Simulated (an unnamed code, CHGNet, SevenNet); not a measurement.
Y2C (R-3m, No. 166): properties by level of theory

```csv
level (code),equilibrium lattice constant a (Å),c axis length (Å)
CHGNet 0.3.0,3.614,…
CHGNet-r²SCAN,3.622,…
SevenNet-0,…,…
SevenNet-l3i5,3.615,18.394
PBE (unnamed code),3.607,18.419
PBEsol (unnamed code),3.562,18.270
```

Q: Complete the blanks.

A: 
- CHGNet 0.3.0, c axis length (Å): 18.873
- CHGNet-r²SCAN, c axis length (Å): 18.979
- SevenNet-0, equilibrium lattice constant a (Å): 3.604
- SevenNet-0, c axis length (Å): 18.649

The unnamed code's density-functional and Hartree–Fock values are scalar-relativistic unless marked +SOC, with PAW data made under PBE.

Static lattice: no zero-point or thermal effects.

The unnamed code is a program for electronic structure.
